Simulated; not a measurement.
Consider SnTe in the rock salt structure (space group Fm-3m, No. 225; a = 6.409 Å). Axes: x, y, z lie along the cube axes.

(Cell as relaxed with PBE.)

Levels (PAW, earlier PAW set): PBE (420 eV, no spin-orbit coupling); r2SCAN (500 eV, no spin-orbit coupling).

Each level relaxes its own structure.

```
base                      PBE    r2SCAN
-------------------  --------  --------
volume per atom      32.91 Å³  32.33 Å³
lattice parameter a   6.409 Å   6.371 Å
band gap              0.05 eV   0.13 eV
```

Now apply this change: biaxial strain +0.63 %, plane normal [111], relaxed out of plane (Cartesian); in-plane vectors clamped, the third vector and the atoms free.

```json
[
 {"quantity": "volume per atom", "PBE": "33.14 Å³", "r2SCAN": "___"},
 {"quantity": "energy relative to the base (free energy F)", "PBE": "+0.5 meV/atom", "r2SCAN": "___"},
 {"quantity": "pressure (mean of the normal stresses, compression positive)", "PBE": "-0.3 GPa", "r2SCAN": "___"}
]
```

Q: Given the PBE results, estimate those of r2SCAN.

A: 
- volume per atom, r2SCAN: 32.54 Å³
- energy relative to the base (free energy F), r2SCAN: +0.6 meV/atom
- pressure (mean of the normal stresses, compression positive), r2SCAN: -0.3 GPa

PBE's volume per atom lies 0.595 Å³ above r2SCAN's (1.8 %); the two agree on the pressure. Neither level is exact; r2SCAN is the comparison here, not a measurement.

With Te present, leaving out spin-orbit coupling can change the band edges. Stability against distortions was not tested. The final runs are not spin-polarised. The zero or small gap of SnTe can change with the level of theory.
